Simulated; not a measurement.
# SnS (model structure, started from the WC type, P-6m2, No. 187, 2 atoms in the cell): properties by level of theory

| level (code) | lattice constant a (Å) | lattice parameter c (Å) | formation enthalpy (eV/atom) |
|---|---|---|---|
| PBE | (withheld) | 3.764 | (withheld) |
| PBEsol | (withheld) | (withheld) | -0.318 |
| PBE-D3(BJ) | 3.809 | 3.764 | (withheld) |

Q: Some entries are withheld; supply them.

A: 
- PBE, lattice constant a (Å): 3.913
- PBE, formation enthalpy (eV/atom): -0.301
- PBEsol, lattice constant a (Å): 3.783
- PBEsol, lattice parameter c (Å): 3.752
- PBE-D3(BJ), formation enthalpy (eV/atom): -0.348

Caveats: a distance lies near a switch of the dispersion term, which can move the cell (PBE-D3(BJ)). The program's density-functional and Hartree–Fock values are scalar-relativistic unless marked +SOC, with PAW data made under PBE.

A model structure was made by putting elements into a prototype or built by hand; it is no filed structure, need not be a known phase, and can be a saddle point held by its symmetry.
